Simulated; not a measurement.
The parent structure is GaN in the wurtzite structure (space group P6_3mc, No. 186; a = 3.218 Å, c = 5.243 Å).

(Cell as relaxed with PBE.)

Levels (PAW): PBE (420 eV, no spin-orbit coupling); r2SCAN (500 eV, scalar-relativistic without spin-orbit coupling).

Each level relaxes its own structure.

```tsv
base	PBE	r2SCAN
volume per atom	11.76 Å³	11.37 Å³
lattice parameter a	3.218 Å	3.183 Å
band gap	1.71 eV	2.35 eV
```

Modification: full substitution N → B, then cell and atoms are relaxed.

| quantity | PBE | r2SCAN |
|---|---|---|
| band gap | zero | ? |
| volume per atom | 14.14 Å³ | ? |
| space group | P6_3/mmc (No. 194) | ? |

Question: Predict the r2SCAN column.

Answer: 
- band gap, r2SCAN: zero
- volume per atom, r2SCAN: 13.84 Å³
- space group, r2SCAN: P6_3/mmc (No. 194)

PBE's volume per atom lies 0.30 Å³ above r2SCAN's (2.2 %); the two agree on the band gap and space group. Neither level is exact; r2SCAN is the comparison here, not a measurement.

Stability against distortions was not tested. As relaxed here, GaB is a hypothetical phase, not in the database extracts checked. All final runs are without spin polarisation.
